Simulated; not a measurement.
Formation energy of the localised charge states of Ru interstitial in alpha quartz (start: void with 6O2Si nearest; 72-site cell, 2×2×2 Γ-centred sampling) against the Fermi level, Si-rich (Δμ(Ru) = -1.27 eV, bounded by RuSi (P2_13); only phases computed here count, gases as isolated molecules at 0 K). All values below come from PBE, PAW (plane waves to 420 eV).

Charges with a result: +2, +1, 0, −1. Others weren't obtained, and one of them could lie lower, also by skipping a charge.

Details: 72-site cell; 2×2×2 Γ-centred k-points; host gap 5.68 eV; charged states image-corrected; corrections reach 2.4 eV, so highly charged states may be off by several tenths; flagged in the runs: a doubtful potential alignment, a host whose relaxation on this sampling wasn't shown to rest, a strain field that reaches the edge of the cell.

| E_F − E_VBM (eV) | q = +2 | q = +1 | q = 0 | q = −1 |
|---|---|---|---|---|
| 0.00 | 3.29 | 4.89 | 8.41 | 12.30 |
| 0.71 | 4.71 | 5.60 | 8.41 | 11.59 |
| 1.42 | 6.13 | 6.31 | 8.41 | 10.88 |
| 2.13 | 7.55 | 7.02 | 8.41 | 10.17 |
| 2.84 | 8.97 | 7.73 | 8.41 | 9.46 |
| 3.55 | 10.40 | 8.44 | 8.41 | 8.75 |
| 4.26 | 11.82 | 9.15 | 8.41 | 8.04 |
| 4.97 | 13.24 | 9.86 | 8.41 | 7.33 |
| 5.68 | 14.66 | 10.57 | 8.41 | 6.62 |

Crossings of the lowest lines: (+2/+1) at 1.60 eV; (+1/0) at 3.52 eV; (0/−1) at 3.89 eV.
